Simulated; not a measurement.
Starting structure for a constructed model of the (111) surface of fcc Pd, a layer of Cu in place of the third plane (bottom of the slab: a bare face, its two planes held).

```xyz
6
Lattice="2.7886 0.0000 0.0000 -1.3943 2.4150 0.0000 0.0000 0.0000 27.5000" Properties=species:S:1:pos:R:3 pbc="T T T"
Pd     0.0000     1.6100     8.0998
Pd     1.3943     0.8050    10.3767
Pd     0.0000     0.0000    12.6536
Cu     0.0000     1.6100    14.8884
Pd     1.3943     0.8050    17.1233
Pd     0.0000     0.0000    19.4002
```

Computed with PBE (plane waves to 420 eV, PAW).

Slab: 6 atoms, 11.3 Å thick at the start; k 15x15x1, smearing 0.1 eV, dipole-corrected; 2 atoms held, the rest relaxed; held to the start's symmetry, so lower structures may exist; no spin, no spin-orbit, no U. Held atoms (counted from 1): 1, 2.

Q: Which atoms move most when this structure relaxes, how far, and what energy is gained?

A: the energy falls by 0.094 eV. In PBE it lies 0.09 eV a 1x1 cell over the lowest computed structure of the same composition (a layer of Cu in place of the second plane). Moves over a fifth of the largest (Å, atoms counted from 1):

| atom | Δx | Δy | Δz |
|---|---|---|---|
| Pd5 | 0.00 | 0.00 | -0.29 |
| Pd6 | 0.00 | 0.00 | -0.27 |
| Cu4 | 0.00 | 0.00 | -0.13 |

Path of the relaxation:

```tsv
step	E − E_final (eV)	largest force component (eV/Å)
1	0.094	0.633
2	0.009	0.107
3	0.000	0.023
4	0.000	0.002
```
